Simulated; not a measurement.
Input:

```
BN
1.0
    0.08621     1.88954     1.76411
    1.88954     0.08621     1.76411
    1.97575     1.97575     0.00000
B N
1 1
Direct
  0.99968   0.99968   0.00032
  0.25032   0.25032   0.24968
```

Level of theory: r2SCAN, rigid bands (plane waves, PAW, scalar-relativistic). Condition of this run: uniaxial stress along [110] of -63 GPa (compression positive) (the target of the relaxation). How the cell was made: cell and atoms relaxed with PBEsol, then loaded as said.

Task: Predict the hole conductivity mass (n e² τ/σ) at 300 K, by direction if it differs.

Result: 0.62 (x), 0.62 (y), 0.57 (z) mₑ.

Task: What conductivity effective mass do dilute electrons have at 300 K?

Result: 0.32 (x), 0.32 (y), 0.76 (z) mₑ.

Task: And the band gap?

Result: 3.50 eV at this level; semilocal functionals usually fall short of the measured gap.

Rigid bands, one relaxation time for all states, no polarons. The masses use the diagonal elements of σ along the Cartesian axes. σ also has an xy element, so x and y aren't principal axes: both carriers are lighter along [110] than along [1-10]. Spin-orbit coupling is left out. Geometry: cell and atoms relaxed with PBEsol.
